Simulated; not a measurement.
Structure of amorphous In₂₄Ga₁₂O₅₄ (periodic cell): The frame is taken from the quench, at a set temperature of 300 K (mean kinetic temperature of the stretch 303 K), run with the CHGNet potential and a short-range wall. O atoms were pushed apart under 1.9 Å during the dynamics, to hinder bonds among them. The volume is set by the preparation, not predicted. It is a model cell: composition and starting density were chosen by hand, and all elements were melted together. The stretch lasted under a few ps.

```yaml
crystal:
  lattice:
    - [10.64127, 0.00000, 0.00000]
    - [0.00000, 10.64127, 0.00000]
    - [0.00000, 0.00000, 10.64127]
  atoms:
    - { symbol: In, position: [0.81392, 0.95585, 0.97936] }
    - { symbol: In, position: [0.53363, 0.14851, 0.11515] }
    - { symbol: In, position: [0.93974, 0.61502, 0.40083] }
    - { symbol: In, position: [0.78746, 0.04459, 0.70690] }
    - { symbol: In, position: [0.89566, 0.31214, 0.93310] }
    - { symbol: In, position: [0.88475, 0.63603, 0.01995] }
    - { symbol: In, position: [0.59235, 0.26853, 0.81035] }
    - { symbol: In, position: [0.08666, 0.09277, 0.76202] }
    - { symbol: In, position: [0.55608, 0.26169, 0.46911] }
    - { symbol: In, position: [0.27637, 0.16429, 0.37385] }
    - { symbol: In, position: [0.49316, 0.93626, 0.50815] }
    - { symbol: In, position: [0.16439, 0.60657, 0.05295] }
    - { symbol: In, position: [0.61973, 0.83206, 0.19158] }
    - { symbol: In, position: [0.37939, 0.46657, 0.23942] }
    - { symbol: In, position: [0.03185, 0.54728, 0.73139] }
    - { symbol: In, position: [0.48560, 0.52765, 0.96598] }
    - { symbol: In, position: [0.31656, 0.74903, 0.72213] }
    - { symbol: In, position: [0.72084, 0.39266, 0.19165] }
    - { symbol: In, position: [0.81929, 0.37248, 0.57873] }
    - { symbol: In, position: [0.10216, 0.86701, 0.53423] }
    - { symbol: In, position: [0.78166, 0.73084, 0.68776] }
    - { symbol: In, position: [0.24954, 0.51081, 0.50302] }
    - { symbol: In, position: [0.34160, 0.74776, 0.33035] }
    - { symbol: In, position: [0.02787, 0.36523, 0.23032] }
    - { symbol: Ga, position: [0.80969, 0.90266, 0.44067] }
    - { symbol: Ga, position: [0.64477, 0.60896, 0.41966] }
    - { symbol: Ga, position: [0.35943, 0.05191, 0.84070] }
    - { symbol: Ga, position: [0.31179, 0.97697, 0.10583] }
    - { symbol: Ga, position: [0.53378, 0.51745, 0.64871] }
    - { symbol: Ga, position: [0.17735, 0.34346, 0.95859] }
    - { symbol: Ga, position: [0.53714, 0.84411, 0.88477] }
    - { symbol: Ga, position: [0.84458, 0.08997, 0.21446] }
    - { symbol: Ga, position: [0.30705, 0.33149, 0.72089] }
    - { symbol: Ga, position: [0.05513, 0.81910, 0.85969] }
    - { symbol: Ga, position: [0.04926, 0.86101, 0.19364] }
    - { symbol: Ga, position: [0.99688, 0.16568, 0.44872] }
    - { symbol: O, position: [0.61742, 0.66888, 0.60209] }
    - { symbol: O, position: [0.26991, 0.16389, 0.74496] }
    - { symbol: O, position: [0.75584, 0.76973, 0.06855] }
    - { symbol: O, position: [0.21978, 0.87648, 0.21386] }
    - { symbol: O, position: [0.87461, 0.24461, 0.13582] }
    - { symbol: O, position: [0.89193, 0.41040, 0.75675] }
    - { symbol: O, position: [0.64065, 0.23632, 0.29124] }
    - { symbol: O, position: [0.04745, 0.76467, 0.04069] }
    - { symbol: O, position: [0.49486, 0.14834, 0.92347] }
    - { symbol: O, position: [0.98064, 0.81304, 0.35131] }
    - { symbol: O, position: [0.17398, 0.40738, 0.65266] }
    - { symbol: O, position: [0.67191, 0.96067, 0.54684] }
    - { symbol: O, position: [0.95686, 0.95922, 0.84347] }
    - { symbol: O, position: [0.89962, 0.86489, 0.59030] }
    - { symbol: O, position: [0.69671, 0.89165, 0.82387] }
    - { symbol: O, position: [0.35834, 0.35513, 0.39078] }
    - { symbol: O, position: [0.05605, 0.47736, 0.93349] }
    - { symbol: O, position: [0.15232, 0.88633, 0.73133] }
    - { symbol: O, position: [0.87430, 0.05396, 0.37791] }
    - { symbol: O, position: [0.08786, 0.19872, 0.29597] }
    - { symbol: O, position: [0.91946, 0.68832, 0.82836] }
    - { symbol: O, position: [0.35636, 0.61786, 0.09768] }
    - { symbol: O, position: [0.43626, 0.92758, 0.74633] }
    - { symbol: O, position: [0.24270, 0.98652, 0.95093] }
    - { symbol: O, position: [0.69634, 0.03422, 0.15024] }
    - { symbol: O, position: [0.86526, 0.58291, 0.57362] }
    - { symbol: O, position: [0.72440, 0.77219, 0.35281] }
    - { symbol: O, position: [0.60129, 0.46643, 0.81303] }
    - { symbol: O, position: [0.42704, 0.10931, 0.48042] }
    - { symbol: O, position: [0.33198, 0.37899, 0.88808] }
    - { symbol: O, position: [0.49495, 0.91427, 0.04888] }
    - { symbol: O, position: [0.93388, 0.33680, 0.42096] }
    - { symbol: O, position: [0.94505, 0.98141, 0.12227] }
    - { symbol: O, position: [0.31253, 0.83072, 0.52545] }
    - { symbol: O, position: [0.47589, 0.69036, 0.85249] }
    - { symbol: O, position: [0.79397, 0.46633, 0.01979] }
    - { symbol: O, position: [0.46933, 0.89655, 0.30102] }
    - { symbol: O, position: [0.15176, 0.07271, 0.50240] }
    - { symbol: O, position: [0.77772, 0.14330, 0.87637] }
    - { symbol: O, position: [0.50136, 0.61692, 0.32568] }
    - { symbol: O, position: [0.37224, 0.57597, 0.63484] }
    - { symbol: O, position: [0.23608, 0.58415, 0.32212] }
    - { symbol: O, position: [0.35739, 0.11976, 0.19083] }
    - { symbol: O, position: [0.52140, 0.39103, 0.11084] }
    - { symbol: O, position: [0.46870, 0.33144, 0.65482] }
    - { symbol: O, position: [0.63379, 0.44219, 0.50608] }
    - { symbol: O, position: [0.10298, 0.64844, 0.54228] }
    - { symbol: O, position: [0.68015, 0.21566, 0.62915] }
    - { symbol: O, position: [0.06728, 0.20801, 0.93530] }
    - { symbol: O, position: [0.94218, 0.16340, 0.63569] }
    - { symbol: O, position: [0.76255, 0.53375, 0.30608] }
    - { symbol: O, position: [0.19757, 0.39252, 0.13300] }
    - { symbol: O, position: [0.17677, 0.67747, 0.83965] }
    - { symbol: O, position: [0.99415, 0.57268, 0.20220] }
```

These are PBE, scalar-relativistic without spin-orbit coupling (plane waves to 420 eV, PAW) values and carry that method's errors. Sampling: the zone centre alone; Fermi-Dirac width 0.02 eV; no spin polarisation.

What static pressure (without the ions' kinetic part) does the frame have on this sampling and cutoff?

1.03 GPa

Give the DFT forces beside those of the CHGNet potential, and the mean absolute difference of the components.


| atom | Fx | Fy | Fz | Fx CHGNet | Fy CHGNet | Fz CHGNet |
|---|---|---|---|---|---|---|
| In1 | -0.95 | 0.10 | 0.25 | -0.78 | -0.08 | 0.35 |
| In2 | 0.85 | 0.66 | 1.39 | 0.89 | 0.50 | 1.20 |
| In3 | 0.57 | 0.53 | -1.75 | 0.66 | 0.29 | -1.45 |
| In4 | -0.21 | 0.59 | -2.12 | -0.05 | 0.39 | -1.63 |
| In5 | -0.37 | -0.01 | -0.61 | -0.42 | -0.07 | -0.37 |
| In6 | -0.52 | -1.22 | 1.06 | -0.54 | -0.96 | 0.87 |
| In7 | 0.81 | 0.16 | -1.39 | 0.96 | -0.09 | -0.94 |
| In8 | -0.23 | 0.42 | -0.18 | -0.16 | 0.30 | -0.11 |
| In9 | -0.82 | -0.42 | 0.44 | -0.70 | -0.28 | 0.22 |
| In10 | -0.51 | -0.02 | -0.65 | -0.51 | -0.08 | -0.58 |
| In11 | -1.63 | -0.96 | -0.10 | -1.36 | -0.77 | -0.06 |
| In12 | 1.15 | -1.06 | 0.16 | 0.88 | -0.88 | 0.24 |
| In13 | -0.17 | 0.26 | 0.64 | -0.19 | 0.24 | 0.53 |
| In14 | 0.28 | 0.38 | -1.59 | 0.27 | 0.41 | -1.30 |
| In15 | 0.95 | -0.32 | -0.39 | 0.87 | -0.14 | -0.42 |
| In16 | -0.79 | -0.45 | -0.53 | -0.52 | -0.26 | -0.41 |
| In17 | 0.42 | 0.32 | -0.26 | 0.36 | 0.20 | -0.20 |
| In18 | -0.62 | -0.94 | -0.35 | -0.47 | -0.89 | -0.36 |
| In19 | -0.11 | -0.21 | 0.63 | -0.04 | -0.30 | 0.45 |
| In20 | 0.34 | -0.12 | -0.34 | 0.20 | -0.22 | -0.24 |
| In21 | -0.05 | 0.10 | -0.03 | 0.00 | 0.08 | 0.19 |
| In22 | -0.59 | -0.17 | -0.37 | -0.55 | -0.27 | -0.56 |
| In23 | 0.31 | 0.52 | 0.05 | 0.24 | 0.52 | -0.15 |
| In24 | -0.68 | 0.79 | -0.24 | -0.68 | 0.86 | -0.02 |
| Ga25 | -0.38 | -0.66 | -0.02 | -0.20 | -0.46 | -0.12 |
| Ga26 | 0.74 | 0.12 | -0.12 | 0.44 | 0.06 | -0.25 |
| Ga27 | 0.43 | 0.40 | 0.23 | 0.27 | 0.29 | 0.31 |
| Ga28 | 0.64 | -0.77 | 0.08 | 0.44 | -0.61 | -0.02 |
| Ga29 | 0.66 | -1.08 | 0.81 | 0.45 | -0.74 | 0.64 |
| Ga30 | 0.10 | -0.17 | 1.05 | 0.04 | -0.16 | 0.63 |
| Ga31 | -0.19 | 1.37 | -0.02 | -0.09 | 1.02 | 0.16 |
| Ga32 | 0.51 | 1.48 | 0.04 | 0.44 | 1.09 | 0.05 |
| Ga33 | 1.20 | -0.04 | 0.16 | 0.96 | -0.17 | 0.07 |
| Ga34 | 0.88 | -1.39 | 0.03 | 0.67 | -1.06 | 0.09 |
| Ga35 | -0.98 | 0.11 | 0.33 | -0.58 | 0.25 | 0.28 |
| Ga36 | 0.51 | -0.13 | 1.25 | 0.36 | 0.01 | 0.90 |
| O37 | -0.04 | 0.58 | -0.68 | -0.09 | 0.36 | -0.75 |
| O38 | -0.32 | -0.57 | -0.06 | -0.21 | -0.46 | -0.11 |
| O39 | -0.37 | 0.79 | -0.74 | -0.24 | 0.88 | -0.61 |
| O40 | 0.01 | -0.30 | 0.31 | -0.02 | -0.32 | 0.25 |
| O41 | -0.12 | 1.44 | 0.42 | -0.05 | 1.28 | 0.34 |
| O42 | -0.33 | -0.55 | -0.08 | -0.23 | -0.38 | -0.11 |
| O43 | -0.32 | 0.06 | -0.68 | -0.28 | 0.14 | -0.50 |
| O44 | -0.24 | 0.39 | -0.14 | -0.25 | 0.44 | -0.05 |
| O45 | -0.56 | -0.41 | -0.50 | -0.65 | -0.33 | -0.47 |
| O46 | 0.82 | 0.25 | 0.18 | 0.53 | 0.18 | 0.17 |
| O47 | -1.33 | 0.22 | -0.64 | -1.19 | 0.16 | -0.29 |
| O48 | 1.80 | -0.04 | 0.39 | 1.79 | -0.12 | 0.43 |
| O49 | -0.84 | 0.59 | 0.18 | -0.76 | 0.42 | 0.09 |
| O50 | -0.26 | 0.33 | 0.12 | -0.22 | 0.38 | 0.06 |
| O51 | 0.27 | -0.75 | -0.24 | 0.04 | -0.61 | -0.34 |
| O52 | -0.34 | -0.96 | 1.31 | -0.10 | -0.79 | 1.22 |
| O53 | 0.24 | -0.08 | 0.43 | 0.32 | -0.17 | 0.33 |
| O54 | 0.41 | 1.13 | -1.48 | 0.42 | 0.89 | -1.34 |
| O55 | -0.16 | 0.16 | 0.61 | -0.17 | 0.10 | 0.62 |
| O56 | 1.30 | -1.04 | 0.47 | 1.05 | -0.92 | 0.48 |
| O57 | -0.43 | 0.74 | -0.29 | -0.26 | 0.71 | -0.33 |
| O58 | 0.07 | -0.22 | -0.38 | 0.11 | -0.18 | -0.44 |
| O59 | 0.52 | -0.72 | 0.61 | 0.43 | -0.62 | 0.45 |
| O60 | 0.17 | -0.02 | -0.06 | 0.32 | -0.05 | 0.06 |
| O61 | -0.64 | -1.08 | -0.99 | -0.64 | -0.93 | -0.87 |
| O62 | -0.44 | -0.51 | 0.43 | -0.37 | -0.56 | 0.56 |
| O63 | 0.12 | 0.51 | 0.89 | 0.00 | 0.36 | 0.80 |
| O64 | 0.00 | 0.07 | 0.22 | -0.05 | 0.12 | 0.17 |
| O65 | 0.40 | 1.24 | 0.01 | 0.21 | 1.15 | -0.01 |
| O66 | -0.08 | 0.57 | 0.44 | -0.02 | 0.61 | 0.47 |
| O67 | -0.56 | -0.37 | -0.87 | -0.64 | -0.26 | -1.01 |
| O68 | -0.02 | 0.15 | 0.44 | -0.06 | 0.04 | 0.39 |
| O69 | 0.76 | -0.12 | 0.52 | 0.77 | -0.14 | 0.47 |
| O70 | 0.50 | -0.43 | -0.71 | 0.24 | -0.45 | -0.49 |
| O71 | -0.14 | -0.06 | 0.00 | -0.24 | 0.10 | -0.01 |
| O72 | -0.50 | -0.72 | 0.08 | -0.35 | -0.66 | 0.08 |
| O73 | 0.13 | -0.40 | 0.89 | 0.16 | -0.53 | 0.71 |
| O74 | -1.40 | -0.71 | 0.03 | -1.23 | -0.53 | 0.09 |
| O75 | -0.58 | 1.11 | 0.90 | -0.69 | 0.80 | 0.56 |
| O76 | -0.68 | 0.11 | -0.28 | -0.65 | 0.15 | -0.07 |
| O77 | 0.28 | 0.46 | 0.20 | 0.45 | 0.46 | 0.18 |
| O78 | -0.31 | 0.17 | 0.30 | -0.20 | 0.19 | 0.19 |
| O79 | -0.14 | 0.28 | -0.14 | -0.12 | 0.32 | -0.16 |
| O80 | 0.55 | -0.02 | -0.14 | 0.25 | -0.21 | -0.11 |
| O81 | -1.04 | 0.16 | 0.06 | -0.88 | 0.29 | 0.03 |
| O82 | -0.11 | 0.59 | 0.50 | -0.05 | 0.62 | 0.48 |
| O83 | -0.20 | 0.14 | 0.40 | -0.23 | 0.24 | 0.39 |
| O84 | 0.84 | 0.00 | 0.42 | 0.70 | -0.02 | 0.43 |
| O85 | 0.40 | 0.58 | -0.63 | 0.39 | 0.49 | -0.52 |
| O86 | 0.33 | -0.74 | -0.34 | 0.35 | -0.49 | -0.55 |
| O87 | 0.52 | 1.01 | 1.16 | 0.45 | 0.84 | 1.08 |
| O88 | 0.41 | 0.23 | -0.83 | 0.57 | 0.28 | -0.68 |
| O89 | -0.34 | -0.51 | 0.49 | -0.32 | -0.56 | 0.48 |
| O90 | 0.44 | -0.87 | -0.08 | 0.36 | -0.71 | -0.26 |
(forces in eV/Å)
Mean absolute difference 0.116 eV/Å against an r.m.s. DFT component of 0.64 eV/Å.
